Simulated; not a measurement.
Fermi-surface figures of metals: Ta (Im-3m) under several functionals (unnamed code without spin-orbit coupling). The PBE cell:

```cif
data_Ta
_chemical_formula_sum 'Ta1'
_space_group_name_H-M_alt 'P 1'
_space_group_IT_number 1
_cell_length_a 2.87210
_cell_length_b 2.87210
_cell_length_c 2.87210
_cell_angle_alpha 109.471
_cell_angle_beta 109.471
_cell_angle_gamma 109.471
loop_
_space_group_symop_operation_xyz
  'x, y, z'
loop_
_atom_site_label
_atom_site_type_symbol
_atom_site_fract_x
_atom_site_fract_y
_atom_site_fract_z
_atom_site_occupancy
Ta1 Ta 0.00000 0.00000 0.00000 1
```

```csv
Functional,cell relaxed with,volume (Å³/atom),density of states at the Fermi level per atom,Drude plasma energy,root-mean-square Fermi velocity,resistivity times mean free path
PBE,PBE,18.24,1.31 states/eV,8.7 eV,6.4 ×10⁵ m/s,4.3 ×10⁻¹⁶ Ω·m²
PBEsol,PBEsol,17.58,1.26 states/eV,9.1 eV,6.7 ×10⁵ m/s,4.1 ×10⁻¹⁶ Ω·m²
```

For the density of states at the Fermi level per atom, PBE gives 1.31 states/eV and PBEsol 1.26 states/eV: PBE lies 4 % above, about as much as the two runs' rough mesh errors together.

Metals at this level; values at 300 K, both spins, means over directions. As a rough test of the mesh, the Fermi surface's area from every second k point differs by about 2 %. The product of resistivity and mean free path takes one path for all states. Spin-orbit coupling is left out.
